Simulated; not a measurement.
# Point defects in ZrN

Start from a 16-atom supercell of ZrN in the rock salt structure (space group Fm-3m, No. 225; a = 4.5523 Å) at its relaxed geometry.

One neutral defect a cell, atoms relaxed at fixed cell.

Calculations: PBEsol, spin-orbit coupling left out.

```csv
variant,pressure,largest displacement of a host atom from its site in the perfect cell
perfect supercell,0.0 GPa,–
As on a N site,22.8 GPa,0.16 Å
Hf on a Zr site (arrangement B),-1.0 GPa,0.03 Å
Hf on a Zr site (arrangement A),-1.0 GPa,0.03 Å
```

In so small a cell the defect repeats every few ångströms: this is an ordered compound, not a dilute defect. The final runs are not spin-polarised. An odd electron count without spin: ZrN.
